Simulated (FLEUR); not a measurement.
Checking a run of FLEUR on CsPbCl₃ (Pm-3m, 5 atoms in the cell). The aim is a self-consistent single point with DFT, PBE, all-electron FLAPW (FLEUR), scalar-relativistic valence.

Cell that was meant: a = 5.8105 Å, b = 5.8105 Å, c = 5.8105 Å, α = 90.00°, β = 90.00°, γ = 90.00°.

Part of the input:

```xml
   </comment>
   <calculationSetup>
      <cutoffs Kmax="4.0" Gmax="16.0" GmaxXC="16.0" numbands="0"/>
      <scfLoop itmax="80" minDistance="1.0" maxIterBroyd="15" imix="Anderson" alpha="0.05" precondParam="0.0" spinf="2.0"/>
      <coreElectrons ctail="T" frcor="F" kcrel="0" coretail_lmax="0"/>
      <xcFunctional name="pbe" relativisticCorrections="F"/>
      <magnetism jspins="1"/>
      <soc l_soc="F" theta="0.0" phi="0.0" spav="F"/>
      <expertModes spex="0" secvar="F"/>
      <geometryOptimization l_f="F" forcealpha="1.0" forcemix="BFGS" epsdisp="0.00001" epsforce="0.00001"/>
      <ldaU l_linMix="F" mixParam="0.05" spinf="1.0"/>
   </calculationSetup>
   <cell>
```

Log, with long lists cut:

```
      Welcome to FLEUR        (www.flapw.de)
      MaX-Release 8.1          (www.max-centre.eu)

 ========== k-point set info ==========
 Selected k-point list: default-1
 k-point list type: mesh
 3 x 3 x 3
 Number of k points: 4

 ------------Calculation Setup---------------------------
           1           2           4
 Number of basis functions:         1486
 Iteration:     1   Distance:       5.40425599 me/bohr^3
 Iteration:     2   Distance:       4.81581094 me/bohr^3
 Iteration:     3   Distance:       2.11381347 me/bohr^3
 Iteration:     4   Distance:       1.70179656 me/bohr^3
 Iteration:     5   Distance:       0.70248754 me/bohr^3
 Run finished successfully
 Stop message:
   all done

[file out, last iteration]
             iter=      5
[...]
          total density-effective poten   -5.2579210497E+04
          total charge density-energy d   -6.6769700256E+02
 Updated energy parameters for spin:           1
[...]
 fermi energy and band-weighting factors:
    0.381148    0.381148

[...]
FERMIE:
          first approx. to ef    (T=0)  :   0.037941 htr   (energy of the highest occ. eigenvalue)
          number of occ. states  (T=0)  :         88
          first approx. to seigv (T=0)  : -10.967389 htr
          sum of weights of occ. states :  22.000000
          sum of semicore charge        :   0.000000 e
          fermi energy=   0.04344 har   work function=  -1.18210 ev
   [... lines left out ...]
          total moment                 =     0.00000
 Direct bandgap for spin            1 :   0.15399504073243941       Htr
 ---->    free energy=                    -30103.7448855382 htr
   [... lines left out ...]
                       FX_TOT= 0.000000 FY_TOT= 0.000000 FZ_TOT= 0.000000
No new postions, force convergence required= 0.00001; max force distance= 0.00000
---->    distance of charge densities for spin  1                 it=    5:     0.702488 me/bohr**3
GENERALIZED ANDERSON MIXING: alpha=   0.05000 History-length=4
     ******* it=  5  is completed********
```

Task: Is anything amiss in this input, and did it matter?

Result: The run is not sound. The fault is a convergence threshold that is too loose. A loop that stops early leaves an energy error of second order in the density error, but errors of first order in forces and stress. To fix it, tighten the threshold. The run converged in 5 iterations without an error; against the sound input the free energy drops by 4.4 meV/atom.

The sound input it was made from differs as follows (other fixes are possible):
```diff
-      <scfLoop itmax="80" minDistance="1.0" maxIterBroyd="15" imix="Anderson" alpha="0.05" precondParam="0.0" spinf="2.0"/>
+      <scfLoop itmax="80" minDistance="0.00001" maxIterBroyd="15" imix="Anderson" alpha="0.05" precondParam="0.0" spinf="2.0"/>
-      <geometryOptimization l_f="F" forcealpha="1.0" forcemix="BFGS" epsdisp="0.00001" epsforce="0.00001"/>
+      <geometryOptimization l_f="T" forcealpha="1.0" forcemix="BFGS" epsdisp="0.00001" epsforce="0.00001"/>
```

With that input, the run converged in 18 iterations: free energy E − TS -819164.6073 eV (DFT, PBE, all-electron FLAPW (FLEUR), scalar-relativistic valence).

On the sound input: the starting cell comes from a database of computed structures (which also holds hypothetical and non-ambient phases and stackings), without a prior relaxation at this level. Its lattice was rescaled by a random factor within 2.5 % of one. Spin-orbit coupling is off. Values depend on the basis (sphere radii, cutoffs, local orbitals), which need not be converged. A gap is left out here, as mesh or smearing make it unsure. The log's line on a gap gives a spacing of levels on this mesh, which the program prints for metals too.
